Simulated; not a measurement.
Alloy series in ZrO2

The parent structure is ZrO2 in the fluorite structure (space group Fm-3m, No. 225; a = 5.1159 Å).

The other end (x = 1) is HfO2 in the fluorite structure (space group Fm-3m, No. 225): 11.04 Å³/atom, gap 3.75 eV; this end may not be an ambient phase.

Hf replaces a fraction x of Zr; each row is one arrangement (x, atoms in the cell, starting space group or random), fully relaxed.

Computed with PBE, PAW, 420 eV (no spin-orbit coupling).

Candidates:
(a) x(Hf) = 0.667, 9 atoms, P-3m1
(b) x(Hf) = 0.25, 12 atoms, Pmmm
(c) x(Hf) = 0.75, 12 atoms, Pm-3m

Base values:

The band gap is 3.32 eV.

Q: Order them by band gap, lowest first.

A: (b) x(Hf) = 0.25, 12 atoms, Pmmm (3.33 eV), (c) x(Hf) = 0.75, 12 atoms, Pm-3m (3.39 eV), (a) x(Hf) = 0.667, 9 atoms, P-3m1 (3.50 eV)

These are small ordered cells, not random alloys; other orderings at the same x differ. Spin-orbit coupling, missing from the scalar runs, can matter with Hf. No phonon test of stability was made. This is not the structure that ZrO2 has at room temperature and ambient pressure. This is not the structure that HfO2 has at room temperature and ambient pressure.
